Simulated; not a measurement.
# A self-consistent single point of NaBr (Fm-3m, 2 atoms in the cell) with the unnamed code

Method of the run: HSE06, PAW files made with PBE (plane waves; the unnamed code).

This input was run:

Unnamed-code input:
```yaml
crystal:
  lattice:
    - [0.00000000, 2.91741300, 2.91741300]
    - [2.91741300, 0.00000000, 2.91741300]
    - [2.91741300, 2.91741300, 0.00000000]
  atoms:
    - { symbol: Na, position: [0.00000000, 0.00000000, 0.00000000] }
    - { symbol: Br, position: [0.50000000, 0.50000000, 0.50000000] }
basis:
  ecutwfc: 420.0
kpoints:
  mp_grid:
    grid: [7, 7, 7]
hamiltonian:
  xc: hse06
  pseudopotentials:
    paw: { folder: ./paw }
    kind: paw
scf:
  occupations:
    method: fixed
output:
  forces: true
  eigenvalues: true
  stress: true
```

The program printed (abridged):

```
WARN output.stress: scf.convergence.dr2_threshold = 1e-7 eV (the SCF's general default) is looser than the 2e-10 eV advised for a printed stress (1e-10 eV for …
WARN output.stress: scf.exx.energy_threshold = 1e-6 eV is looser than the 2e-8 eV advised for a stress under a hybrid functional (1e-8 eV for each atom of the …
WARN dft: RAYON_NUM_THREADS=1 ignored (pool sized by the plan → 1); use --threads N
Pseudopotentials: kind: paw
Pseudopotential: Na, paw, valence charge 9
Pseudopotential: Br, paw, valence charge 7
davidson cushion auto → on  (no smearing: the cushion is to keep the highest requested band from converging to the state above it …
Crystal: 2 atoms, lattice volume = 49.662 Å³
Basis set: ecut = 420 eV, 941 PW (Γ), exchange–correlation on 60×60×60 points (8 copies of the dense FFT grid, shifted against one another)
Bands: 12, of which v1, the nominal top of the filled ones, is band 8 counted from 1 (7 counted from 0)
Symmetry: 48 space group operations
Space group: Fm-3m (ITA 225), of the structure as read, at distance tolerance 3.7e-5 Å
k-points: 20 of 343
PAW frozen core: Na, regenerated for the run's functional, and the local potential with it
PAW frozen core: Br, regenerated for the run's functional, and the local potential with it
Initial density: superposition of atomic densities (chi_scale 0.1, normalization cell, long waves kept (reshape's long-wave potential 0.00 eV rms))
Initial wavefunctions: pseudopotential atomic-orbital guess
Eigensolver: davidson
Functional: x = pbe(κ = 0.804, μ = 0.2195149727645171), c = pbe(β = 0.06672455060314922), warm-up for x = pbe(κ = 0.804, μ = 0.2195149727645171) + 0.25 (exact − pbe) at short range (hse, ω = 0.20786987370883472 Å⁻¹), c = pbe(β = [...]
   [... inner SCF lines left out ...]
SCF 1 stopped early in 4 iterations: F = -4272.734134 eV  dr2 = 2.90e-4
Functional: x = pbe(κ = 0.804, μ = 0.2195149727645171) + 0.25 (exact − pbe) at short range (hse, ω = 0.20786987370883472 Å⁻¹), c = pbe(β = 0.06672455060314922); HSE06 as pw.x's `hse` composes it (authors' and Libxc's form: `xc: wpbeh`)
Exchange kernel: α = 0.2500, screened, ω = 0.2079 Å⁻¹, Wigner–Seitz truncation, v(0) = 1046.9202 eV·Å³, q-mesh 7×7×7, nearest image of the exchange supercell L = 28.88 Å, pair-density grid 15×15×15, without the augmentation charges, whose exchange [...]
SCF 2 stopped early in 5 iterations: F = -4274.924977 eV  dr2 = 8.87e-7
hybrid outer 1: dexx = +2.109e-3 eV, tail = 1.58e-5 eV
Exchange kernel: α = 0.2500, screened, ω = 0.2079 Å⁻¹, Wigner–Seitz truncation, v(0) = 1046.9202 eV·Å³, q-mesh 7×7×7, nearest image of the exchange supercell L = 28.88 Å, pair-density grid 15×15×15, without the augmentation charges, whose exchange [...]
SCF 3 converged in 3 iterations: F = -4274.925029 eV  dr2 = 8.36e-9
hybrid outer 2: dexx = +1.623e-7 eV, tail = 2.59e-8 eV, Δε = 3.03e-3 eV (about 1.80e-4 eV left of the loop's levels)
hybrid SCF converged: 2 outer / 8 inner (+4 warm-up), last move |dexx| = 1.62e-7 eV, tail = 2.59e-8 eV
Stability not checked (fock_operator)
Free energy (F): -4274.925029 eV
Frozen-core exchange: fock
Harris-Foulkes:  -4274.925029 eV  (|F-HF|=8.42e-9)
Internal energy: -4274.925029 eV  (E = F + TS)
E sigma→0 (E₀):  -4274.925029 eV
Fermi energy:    1.117063 eV
--- Per-component energies (eV) ---
  E_band       = -264.393637
  E_kinetic    = 247.057640
  E_local      = -1663.810921  (includes V_loc(G=0)·N_el)
  E_nonlocal   = 329.816697
  E_hartree    = 561.479796
  E_xc         = -187.221721
  E_vxc        = -126.788885  (∫ρ·V_xc dr)
  E_exx        = -56.388378  (= α·E_x^exact, valence–valence)
  E_paw        = -2600.565720  (= ΣΔE_a)
  E_vpaw       = -60.853467  (= ΣTr[D̂ρ^β])
  E_aug_tail   = 0.000004  (compensation charges beyond the density's cutoff)
  E_ewald      = -904.895293
  E_core_change = -0.397133  (= ΣΔE_core)
  E_smearing   = -0.000000  (= −TS)
  E_closure    = 0.000000  (closes the sum)
  Σ components = -4274.925029   (vs F -4274.925029, Δ=0.00e0)
--- Forces (eV/Å), atoms counted from 1 ---
  atom   1  Na     0.00000000    -0.00000000     0.00000000
  atom   2  Br     0.00000000    -0.00000000     0.00000000
  max |Σ_I F_I| component: 5.98e-30 eV/Å
--- Stress (GPa, compression-positive) ---
        1.957020       0.000000      -0.000000
        0.000000       1.957020      -0.000000
       -0.000000      -0.000000       1.957020
  P = ⅓ Tr σ = 1.9570 GPa (19.570 kbar)
  The stress holds the Pulay correction. Without it, at fixed plane waves, as pw.x and ABINIT print it: P = 1.9365 GPa
--- Band table (eV; the first three rows and the last of 20) ---
  k-point 0: bands = ["-52.3198", "-22.4885", "-22.4885", "-22.4885", "-12.9366", "1.1171", "1.1171", "1.1171", "6.7187", "12.3054", "12.3054", "12.3054"]
  k-point 1: bands = ["-52.3197", "-22.4924", "-22.4887", "-22.4887", "-12.8681", "0.5112", "1.0485", "1.0485", "7.4377", "11.6918", "12.5577", "12.5577"]
  k-point 2: bands = ["-52.3195", "-22.5011", "-22.4891", "-22.4891", "-12.7078", "-0.5458", "0.9017", "0.9017", "8.4164", "11.6788", "12.4917", "12.4917"]
  k-point 19: bands = ["-52.3191", "-22.4993", "-22.4989", "-22.4935", "-12.4717", "-0.5441", "-0.4548", "0.2962", "10.0299", "10.9216", "11.8307", "13.0245"]
```

The run converged, with 12 iterations in all over 3 SCF loops.

The starting cell comes from a database of computed structures (which also holds hypothetical and non-ambient phases and stackings), without a prior relaxation at this level. Its lattice was rescaled by a random factor within 2.5 % of one. The unnamed code's pressure includes its estimate of the finite-basis (Pulay) stress.
